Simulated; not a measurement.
Starting geometry of a relaxation of a model of amorphous Si₄₀Ge₈, as a machine-learned potential (CHGNet) and a short ab initio anneal left it, thermal displacements included (the thermostat lags, so the frame can be far hotter than the set 300 K). It is a model cell: composition and starting density were chosen by hand, and all elements were melted together.

```xyz
48
Lattice="10.1148 0.0000 0.0000 0.0000 10.1148 0.0000 0.0000 0.0000 10.1148" Properties=species:S:1:pos:R:3 pbc="T T T"
Si     9.7716     4.6457     2.7030
Si     4.9226     0.8421     0.9509
Si     1.4975     9.7460     0.1447
Si     3.3544     9.1141     1.2120
Si     5.8902     5.1131     5.5457
Si     0.6021     2.2846     9.6293
Si     5.6751     5.1883     7.8187
Si     1.6418     0.1303     7.9272
Si     6.6099     2.7841     8.2358
Si     3.6268     7.6954     4.6029
Si     5.1600     0.8178     8.7642
Si     8.2988     5.7581     9.0661
Si     8.7971     3.3826     8.7519
Si     6.2552     6.8552     9.4400
Si     6.3474     0.3220     2.8992
Si     0.7792     2.5844     3.5093
Si     4.6387     9.6092     4.3554
Si     7.5139     6.1119     4.1107
Si     1.0058     5.9066     1.3112
Si     4.2642     5.2512     3.8980
Si     0.8348     6.4704     7.6531
Si     4.1031     1.5906     5.2757
Si     9.6549     0.9927     4.5197
Si     5.3044     5.0300     1.7217
Si     2.0786     7.4904     2.6658
Si     2.5859     7.8660     6.8017
Si     7.4826     2.0728     3.9784
Si     8.6504     9.1591     8.7403
Si     9.8604     5.7117     4.9605
Si     0.0097     8.7943     3.2563
Si     7.6827     8.4531     3.2549
Si     2.2141     4.0612     0.0270
Si     3.2904     1.7098     7.4794
Si     0.3556     8.0508     5.8589
Si     7.3072     4.3394     2.7188
Si     6.3954     8.9513     8.4420
Si     0.1398     7.6065     9.8317
Si     8.6232     7.3249     7.1953
Si     3.9233     3.1165     1.3781
Si     3.0800     3.0011     3.4870
Ge     2.3454     5.1620     6.1512
Ge     6.3409     2.8278     5.8344
Ge     3.4379     4.0950     8.1102
Ge     5.8022     7.7110     1.3838
Ge     6.8051     8.5527     5.9546
Ge     9.5010     0.1386     6.8613
Ge     9.9427     3.8234     6.5154
Ge     9.9398     0.9510     1.3870
```

Level of theory: PBE, scalar-relativistic without spin-orbit coupling (plane waves to 420 eV, PAW). Sampling: one k-point at (1/4, 1/4, 1/4); Fermi-Dirac width 0.05 eV; no spin polarisation. The cell may change its volume, not its shape.

Bonds are counted up to Si-Si 2.68 Å, Si-Ge 2.74 Å, Ge-Ge 2.78 Å.

**Question.** What does the relaxation do?

**Answer.** The energy falls by 125 meV/atom in 15 steps, and the largest force component goes from 2.54 to 0.015 eV/Å. Self-consistency was reached. The volume changes by -1.8 %, to 1016.2 Å³ (the energy change holds a step of up to some meV/atom where a fresh plane-wave basis is taken at the new cell). Stress components of up to 4.1 GPa stay. Mean coordination at one set of cut-offs (metal atoms count anions alone where O, N, F or Cl are present): Si 3.83 to 4.10, Ge 2.62 to 3.75. A later run seeded with moments lost them.

**Question.** Which 6 atoms move most, and how (Å, apart from the cell's own change and a common shift)?

**Answer.** 
```json
[
 {"atom": "Si8", "dx": "-0.18", "dy": "0.78", "dz": "0.26"},
 {"atom": "Si30", "dx": "-0.46", "dy": "0.38", "dz": "-0.49"},
 {"atom": "Ge48", "dx": "0.71", "dy": "-0.10", "dz": "-0.05"},
 {"atom": "Ge46", "dx": "0.57", "dy": "-0.14", "dz": "-0.36"},
 {"atom": "Ge45", "dx": "0.27", "dy": "0.56", "dz": "-0.08"},
 {"atom": "Si31", "dx": "-0.32", "dy": "-0.25", "dz": "-0.43"}
]
```
